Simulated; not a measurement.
## ZrB2: uniaxial strain ε_xx = −1.00 %

Base system: ZrB₂ (space group P6/mmm, No. 191; a = 3.171 Å, c = 3.542 Å; relaxed with 0.1 eV smearing). Axes: x lies along a and z along c of the hexagonal cell.

Now apply this change: the cell is compressed by 1.00 % along x with no lateral relaxation, atoms relaxed at fixed cell.

Level of theory: PBE, PAW, 420 eV (without spin-orbit coupling). Settings: 21×21×16 k-points, 0.1 eV Fermi–Dirac smearing.

- Volume per atom: 10.18 Å³ (base 10.28 Å³)
- Space group: Cmmm (No. 65) (base P6/mmm (No. 191))
- Shortest interatomic distance: 1.817 Å (base 1.831 Å)
- Energy relative to the base (free energy F): +1.8 meV/atom
- Pressure (mean of the normal stresses, compression positive): 2.5 GPa (base 0.0 GPa)
- Band gap: zero (base zero)
- Stress (xx, yy, zz, yz, xz, xy; compression positive): (5.8, 0.6, 1.2, 0.0, 0.0, 0.0) GPa

Whether these cells are dynamically stable was not tested. The final runs are not spin-polarised.
